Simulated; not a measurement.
Starting geometry of a relaxation of a model of amorphous Si20O40 on bcc Ta (110), as a machine-learned potential (CHGNet) left it. It is a model cell: composition and starting density were chosen by hand.

```yaml
crystal:
  lattice:
    - [9.95709, 0.00000, 0.00000]
    - [0.00000, 9.38764, 0.00000]
    - [0.00000, 0.00000, 19.37498]
  atoms:
    - { symbol: Ta, position: [0.00824, 0.98253, 0.03013] }
    - { symbol: Ta, position: [0.16352, 0.24733, 0.02365] }
    - { symbol: Ta, position: [0.00379, 0.49020, 0.99205] }
    - { symbol: Ta, position: [0.17290, 0.73725, 0.02270] }
    - { symbol: Ta, position: [0.33488, 0.98012, 0.02017] }
    - { symbol: Ta, position: [0.46077, 0.24362, 0.00496] }
    - { symbol: Ta, position: [0.33522, 0.49955, 0.01966] }
    - { symbol: Ta, position: [0.51703, 0.73469, 0.02344] }
    - { symbol: Ta, position: [0.64887, 0.00609, 0.01950] }
    - { symbol: Ta, position: [0.85483, 0.22898, 0.01168] }
    - { symbol: Ta, position: [0.66430, 0.46673, 0.00271] }
    - { symbol: Ta, position: [0.83486, 0.74663, 0.00654] }
    - { symbol: Ta, position: [0.17297, 0.99721, 0.14355] }
    - { symbol: Ta, position: [0.99613, 0.24598, 0.14039] }
    - { symbol: Ta, position: [0.16090, 0.49607, 0.13471] }
    - { symbol: Ta, position: [0.99726, 0.74597, 0.13723] }
    - { symbol: Ta, position: [0.50011, 0.99816, 0.14217] }
    - { symbol: Ta, position: [0.33661, 0.25001, 0.13935] }
    - { symbol: Ta, position: [0.50821, 0.49609, 0.13538] }
    - { symbol: Ta, position: [0.33729, 0.74307, 0.14138] }
    - { symbol: Ta, position: [0.82781, 0.99859, 0.13995] }
    - { symbol: Ta, position: [0.66495, 0.24849, 0.13435] }
    - { symbol: Ta, position: [0.83433, 0.49720, 0.12650] }
    - { symbol: Ta, position: [0.67260, 0.74935, 0.13914] }
    - { symbol: Ta, position: [0.99599, 0.00065, 0.26120] }
    - { symbol: Ta, position: [0.16719, 0.24875, 0.25940] }
    - { symbol: Ta, position: [0.99594, 0.49627, 0.25715] }
    - { symbol: Ta, position: [0.16638, 0.74834, 0.26050] }
    - { symbol: Ta, position: [0.33798, 0.99814, 0.26283] }
    - { symbol: Ta, position: [0.50143, 0.25000, 0.26065] }
    - { symbol: Ta, position: [0.33776, 0.49758, 0.25800] }
    - { symbol: Ta, position: [0.50175, 0.74559, 0.26166] }
    - { symbol: Ta, position: [0.66653, 0.99972, 0.26297] }
    - { symbol: Ta, position: [0.83017, 0.24970, 0.26043] }
    - { symbol: Ta, position: [0.67212, 0.49784, 0.25914] }
    - { symbol: Ta, position: [0.83712, 0.74800, 0.25919] }
    - { symbol: Ta, position: [0.16678, 0.00158, 0.37663] }
    - { symbol: Ta, position: [0.99834, 0.25354, 0.38055] }
    - { symbol: Ta, position: [0.16644, 0.51147, 0.37285] }
    - { symbol: Ta, position: [0.99148, 0.76482, 0.38370] }
    - { symbol: Ta, position: [0.50290, 0.00590, 0.38756] }
    - { symbol: Ta, position: [0.32861, 0.25537, 0.38234] }
    - { symbol: Ta, position: [0.50334, 0.49776, 0.38634] }
    - { symbol: Ta, position: [0.33679, 0.75399, 0.38822] }
    - { symbol: Ta, position: [0.82643, 0.01934, 0.38368] }
    - { symbol: Ta, position: [0.65765, 0.25658, 0.38017] }
    - { symbol: Ta, position: [0.84579, 0.49467, 0.39036] }
    - { symbol: Ta, position: [0.67649, 0.75018, 0.37743] }
    - { symbol: Si, position: [0.64576, 0.72195, 0.61610] }
    - { symbol: Si, position: [0.01167, 0.03433, 0.57103] }
    - { symbol: Si, position: [0.50696, 0.42320, 0.83910] }
    - { symbol: Si, position: [0.02888, 0.13838, 0.91668] }
    - { symbol: Si, position: [0.83253, 0.98749, 0.92684] }
    - { symbol: Si, position: [0.19014, 0.80051, 0.63531] }
    - { symbol: Si, position: [0.38678, 0.58544, 0.55234] }
    - { symbol: Si, position: [0.93348, 0.59601, 0.64536] }
    - { symbol: Si, position: [0.35896, 0.92095, 0.76745] }
    - { symbol: Si, position: [0.75800, 0.90187, 0.81714] }
    - { symbol: Si, position: [0.45286, 0.28094, 0.52853] }
    - { symbol: Si, position: [0.75857, 0.13522, 0.62909] }
    - { symbol: Si, position: [0.60236, 0.04335, 0.55126] }
    - { symbol: Si, position: [0.27789, 0.13910, 0.91134] }
    - { symbol: Si, position: [0.59602, 0.72470, 0.78232] }
    - { symbol: Si, position: [0.22516, 0.53782, 0.86790] }
    - { symbol: Si, position: [0.94214, 0.33560, 0.55412] }
    - { symbol: Si, position: [0.15635, 0.91692, 0.91761] }
    - { symbol: Si, position: [0.61297, 0.11732, 0.77435] }
    - { symbol: Si, position: [0.01519, 0.75425, 0.85782] }
    - { symbol: O, position: [0.17614, 0.34638, 0.43798] }
    - { symbol: O, position: [0.05179, 0.71796, 0.65572] }
    - { symbol: O, position: [0.28667, 0.84750, 0.69940] }
    - { symbol: O, position: [0.14704, 0.94839, 0.59506] }
    - { symbol: O, position: [0.35835, 0.41560, 0.56250] }
    - { symbol: O, position: [0.60526, 0.72262, 0.69758] }
    - { symbol: O, position: [0.33179, 0.06493, 0.43838] }
    - { symbol: O, position: [0.83462, 0.83427, 0.44181] }
    - { symbol: O, position: [0.53960, 0.61481, 0.57780] }
    - { symbol: O, position: [0.70245, 0.16982, 0.70661] }
    - { symbol: O, position: [0.51947, 0.82047, 0.43794] }
    - { symbol: O, position: [0.90596, 0.81040, 0.80019] }
    - { symbol: O, position: [0.66831, 0.05648, 0.46730] }
    - { symbol: O, position: [0.34457, 0.45345, 0.82521] }
    - { symbol: O, position: [0.05335, 0.20509, 0.56085] }
    - { symbol: O, position: [0.90724, 0.35561, 0.47140] }
    - { symbol: O, position: [0.80260, 0.28947, 0.59298] }
    - { symbol: O, position: [0.30629, 0.62266, 0.93084] }
    - { symbol: O, position: [0.59711, 0.55886, 0.81238] }
    - { symbol: O, position: [0.11340, 0.43942, 0.90783] }
    - { symbol: O, position: [0.55848, 0.27273, 0.80843] }
    - { symbol: O, position: [0.68440, 0.58419, 0.44094] }
    - { symbol: O, position: [0.62871, 0.87239, 0.57473] }
    - { symbol: O, position: [0.83267, 0.40948, 0.94803] }
    - { symbol: O, position: [0.02209, 0.59252, 0.44044] }
    - { symbol: O, position: [0.65823, 0.22881, 0.98158] }
    - { symbol: O, position: [0.47285, 0.03986, 0.74286] }
    - { symbol: O, position: [0.99560, 0.48602, 0.58528] }
    - { symbol: O, position: [0.13371, 0.64833, 0.82196] }
    - { symbol: O, position: [0.66334, 0.65535, 0.95511] }
    - { symbol: O, position: [0.55174, 0.36032, 0.46965] }
    - { symbol: O, position: [0.52147, 0.41639, 0.92463] }
    - { symbol: O, position: [0.93051, 0.65701, 0.91599] }
    - { symbol: O, position: [0.50782, 0.89968, 0.95974] }
    - { symbol: O, position: [0.89998, 0.03682, 0.63370] }
    - { symbol: O, position: [0.17231, 0.83010, 0.44016] }
    - { symbol: O, position: [0.44658, 0.78876, 0.80336] }
    - { symbol: O, position: [0.27774, 0.69372, 0.58562] }
    - { symbol: O, position: [0.80116, 0.66919, 0.60593] }
    - { symbol: O, position: [0.37285, 0.60910, 0.46734] }
```

These are PBE, scalar-relativistic without spin-orbit coupling (plane waves to 420 eV, PAW) values and carry that method's errors. Sampling: a 2×2×1 Γ-centred mesh; Fermi-Dirac width 0.1 eV; no spin polarisation. The cell may change along c alone.

Neighbours within Ta-Ta 3.12 Å, Ta-Si 2.78 Å, Ta-O 2.70 Å, Si-Si 2.60 Å, Si-O 1.94 Å, O-O 1.58 Å count as bonded. Two cations that share two anions don't count as bonded, nor two that share one unless they lie closer than Ta-Ta 3.04 Å, Ta-Si 2.71 Å, Si-Si 2.38 Å.

Question: What does the relaxation do?

Answer: The energy falls by 71 meV/atom in 23 steps, and the largest force component goes from 1.61 to 0.027 eV/Å. The calculation finished and met its thresholds. The volume changes by -4.0 %, to 1739.2 Å³ (the energy change holds a step of up to some meV/atom where a fresh plane-wave basis is taken at the new cell). Stress components of up to 3.2 GPa stay. Mean coordination at one set of cut-offs (metal atoms count anions alone where O, N, F or Cl are present; Si counts all its neighbours, Si and Ta among them, so its value isn't the number of O around it; crystal and film together): Ta 1.04 to 1.19, Si 3.90 to 3.95, O 2.50 to 2.70.

Question: How do the atoms move (Å, apart from the cell's own change and a common shift)?

Answer: 
```json
[
 {"atom": "Si62", "dx": "-0.07", "dy": "-0.51", "dz": "-0.84"},
 {"atom": "O75", "dx": "0.16", "dy": "0.63", "dz": "0.73"},
 {"atom": "O103", "dx": "0.07", "dy": "0.06", "dz": "-0.71"},
 {"atom": "Si50", "dx": "0.33", "dy": "0.41", "dz": "-0.47"},
 {"atom": "O88", "dx": "0.51", "dy": "-0.25", "dz": "0.42"},
 {"atom": "O91", "dx": "-0.51", "dy": "0.33", "dz": "0.21"},
 {"atom": "O97", "dx": "-0.21", "dy": "-0.57", "dz": "-0.12"},
 {"atom": "O78", "dx": "0.45", "dy": "-0.34", "dz": "0.08"},
 {"atom": "O94", "dx": "0.09", "dy": "-0.02", "dz": "0.54"},
 {"atom": "Si56", "dx": "-0.14", "dy": "0.51", "dz": "-0.13"},
 {"atom": "O101", "dx": "0.44", "dy": "-0.06", "dz": "0.29"},
 {"atom": "Si52", "dx": "-0.03", "dy": "-0.10", "dz": "-0.52"},
 {"atom": "O107", "dx": "-0.18", "dy": "0.47", "dz": "-0.08"},
 {"atom": "O80", "dx": "-0.18", "dy": "-0.46", "dz": "-0.05"},
 {"atom": "O70", "dx": "-0.12", "dy": "0.45", "dz": "-0.10"},
 {"atom": "O99", "dx": "-0.39", "dy": "-0.22", "dz": "-0.16"},
 {"atom": "O83", "dx": "0.13", "dy": "0.42", "dz": "0.17"},
 {"atom": "O85", "dx": "0.16", "dy": "0.24", "dz": "0.34"},
 {"atom": "Ta2", "dx": "0.07", "dy": "-0.17", "dz": "-0.39"},
 {"atom": "O71", "dx": "-0.19", "dy": "0.38", "dz": "0.02"},
 {"atom": "O96", "dx": "-0.12", "dy": "0.36", "dz": "0.03"},
 {"atom": "O72", "dx": "0.15", "dy": "0.21", "dz": "-0.28"},
 {"atom": "Si66", "dx": "-0.19", "dy": "-0.13", "dz": "-0.28"},
 {"atom": "Ta37", "dx": "0.06", "dy": "0.17", "dz": "0.32"},
 {"atom": "Si68", "dx": "0.02", "dy": "-0.33", "dz": "-0.15"},
 {"atom": "Si49", "dx": "-0.24", "dy": "0.24", "dz": "-0.04"},
 {"atom": "Si58", "dx": "-0.07", "dy": "-0.31", "dz": "0.11"},
 {"atom": "Si59", "dx": "-0.21", "dy": "-0.26", "dz": "0.04"},
 {"atom": "O82", "dx": "-0.03", "dy": "-0.31", "dz": "-0.10"},
 {"atom": "Si61", "dx": "0.03", "dy": "0.29", "dz": "0.14"},
 {"atom": "Ta10", "dx": "0.16", "dy": "-0.12", "dz": "-0.24"},
 {"atom": "Ta5", "dx": "0.02", "dy": "-0.03", "dz": "-0.30"},
 {"atom": "Si65", "dx": "0.01", "dy": "0.28", "dz": "0.10"},
 {"atom": "O79", "dx": "-0.16", "dy": "0.14", "dz": "0.20"},
 {"atom": "Si60", "dx": "0.26", "dy": "0.11", "dz": "-0.06"},
 {"atom": "Ta3", "dx": "-0.03", "dy": "-0.08", "dz": "0.27"},
 {"atom": "O95", "dx": "0.19", "dy": "-0.01", "dz": "-0.20"},
 {"atom": "Si54", "dx": "-0.02", "dy": "0.25", "dz": "-0.11"},
 {"atom": "Si67", "dx": "0.19", "dy": "-0.18", "dz": "-0.05"},
 {"atom": "O87", "dx": "-0.23", "dy": "-0.10", "dz": "-0.08"},
 {"atom": "O81", "dx": "-0.10", "dy": "0.24", "dz": "0.06"},
 {"atom": "Ta38", "dx": "0.13", "dy": "0.05", "dz": "0.22"},
 {"atom": "Ta48", "dx": "-0.06", "dy": "0.15", "dz": "0.20"},
 {"atom": "O108", "dx": "-0.19", "dy": "-0.17", "dz": "-0.04"},
 {"atom": "O89", "dx": "0.20", "dy": "-0.15", "dz": "-0.04"},
 {"atom": "O100", "dx": "-0.10", "dy": "-0.23", "dz": "0.06"},
 {"atom": "Si63", "dx": "-0.23", "dy": "-0.06", "dz": "0.07"},
 {"atom": "Ta7", "dx": "-0.06", "dy": "-0.13", "dz": "-0.19"},
 {"atom": "Si57", "dx": "0.06", "dy": "0.23", "dz": "-0.03"},
 {"atom": "Ta4", "dx": "0.00", "dy": "-0.06", "dz": "-0.23"},
 {"atom": "O73", "dx": "0.10", "dy": "-0.15", "dz": "0.16"},
 {"atom": "Si64", "dx": "0.06", "dy": "-0.22", "dz": "-0.06"},
 {"atom": "O86", "dx": "-0.04", "dy": "0.09", "dz": "-0.20"},
 {"atom": "O84", "dx": "-0.21", "dy": "-0.01", "dz": "0.07"},
 {"atom": "Si51", "dx": "-0.02", "dy": "-0.21", "dz": "-0.02"},
 {"atom": "O105", "dx": "-0.18", "dy": "0.09", "dz": "-0.01"},
 {"atom": "Ta8", "dx": "-0.03", "dy": "-0.09", "dz": "-0.18"},
 {"atom": "Ta40", "dx": "0.10", "dy": "0.11", "dz": "0.13"},
 {"atom": "Ta1", "dx": "0.07", "dy": "-0.08", "dz": "-0.16"},
 {"atom": "Ta39", "dx": "-0.05", "dy": "0.04", "dz": "0.18"},
 {"atom": "Ta45", "dx": "0.05", "dy": "0.02", "dz": "0.17"},
 {"atom": "O69", "dx": "0.03", "dy": "0.03", "dz": "0.18"},
 {"atom": "Ta46", "dx": "0.07", "dy": "0.03", "dz": "0.16"},
 {"atom": "O93", "dx": "-0.17", "dy": "-0.01", "dz": "0.06"},
 {"atom": "Ta23", "dx": "0.03", "dy": "-0.09", "dz": "0.15"},
 {"atom": "Ta6", "dx": "0.02", "dy": "-0.06", "dz": "0.16"},
 {"atom": "O104", "dx": "0.02", "dy": "0.01", "dz": "0.17"},
 {"atom": "O102", "dx": "0.01", "dy": "0.02", "dz": "-0.17"},
 {"atom": "Ta25", "dx": "0.07", "dy": "-0.03", "dz": "0.15"},
 {"atom": "Si53", "dx": "0.06", "dy": "-0.15", "dz": "-0.06"},
 {"atom": "O106", "dx": "-0.05", "dy": "-0.03", "dz": "0.16"},
 {"atom": "O77", "dx": "-0.11", "dy": "0.11", "dz": "-0.04"},
 {"atom": "O76", "dx": "-0.01", "dy": "0.02", "dz": "0.16"},
 {"atom": "Ta11", "dx": "0.13", "dy": "-0.04", "dz": "0.05"},
 {"atom": "Ta47", "dx": "-0.06", "dy": "0.12", "dz": "-0.04"},
 {"atom": "Ta14", "dx": "0.07", "dy": "-0.08", "dz": "-0.08"},
 {"atom": "O74", "dx": "-0.10", "dy": "0.07", "dz": "0.03"},
 {"atom": "Si55", "dx": "-0.10", "dy": "-0.08", "dz": "0.03"},
 {"atom": "Ta21", "dx": "0.09", "dy": "-0.09", "dz": "0.03"},
 {"atom": "Ta12", "dx": "-0.06", "dy": "-0.08", "dz": "0.08"},
 {"atom": "Ta43", "dx": "0.06", "dy": "0.11", "dz": "-0.03"},
 {"atom": "O90", "dx": "-0.08", "dy": "-0.03", "dz": "0.09"},
 {"atom": "Ta44", "dx": "0.03", "dy": "0.12", "dz": "0.03"},
 {"atom": "Ta41", "dx": "0.00", "dy": "0.12", "dz": "0.04"},
 {"atom": "Ta20", "dx": "-0.01", "dy": "-0.06", "dz": "-0.10"},
 {"atom": "O92", "dx": "0.05", "dy": "-0.08", "dz": "-0.08"},
 {"atom": "Ta34", "dx": "0.08", "dy": "-0.01", "dz": "0.09"},
 {"atom": "Ta18", "dx": "-0.06", "dy": "-0.10", "dz": "0.00"},
 {"atom": "Ta19", "dx": "-0.06", "dy": "-0.07", "dz": "-0.06"},
 {"atom": "Ta9", "dx": "0.04", "dy": "-0.09", "dz": "-0.04"},
 {"atom": "O98", "dx": "0.06", "dy": "-0.07", "dz": "-0.06"},
 {"atom": "Ta15", "dx": "0.08", "dy": "-0.07", "dz": "0.01"},
 {"atom": "Ta42", "dx": "0.01", "dy": "0.10", "dz": "0.02"},
 {"atom": "Ta13", "dx": "-0.01", "dy": "-0.10", "dz": "-0.03"},
 {"atom": "Ta16", "dx": "0.05", "dy": "-0.09", "dz": "-0.02"},
 {"atom": "Ta22", "dx": "0.06", "dy": "-0.08", "dz": "0.00"},
 {"atom": "Ta17", "dx": "-0.01", "dy": "-0.08", "dz": "-0.04"},
 {"atom": "Ta24", "dx": "-0.02", "dy": "-0.09", "dz": "-0.02"},
 {"atom": "Ta33", "dx": "0.04", "dy": "0.01", "dz": "0.07"},
 {"atom": "Ta31", "dx": "0.01", "dy": "0.02", "dz": "0.06"},
 {"atom": "Ta29", "dx": "-0.02", "dy": "0.01", "dz": "0.06"},
 {"atom": "Ta36", "dx": "-0.01", "dy": "-0.01", "dz": "0.06"},
 {"atom": "Ta27", "dx": "0.05", "dy": "0.01", "dz": "0.02"},
 {"atom": "Ta28", "dx": "0.03", "dy": "-0.02", "dz": "0.04"},
 {"atom": "Ta30", "dx": "0.03", "dy": "0.00", "dz": "0.03"},
 {"atom": "Ta32", "dx": "0.02", "dy": "0.02", "dz": "-0.01"},
 {"atom": "Ta26", "dx": "0.00", "dy": "0.00", "dz": "0.03"},
 {"atom": "Ta35", "dx": "-0.01", "dy": "-0.01", "dz": "-0.01"}
]
```
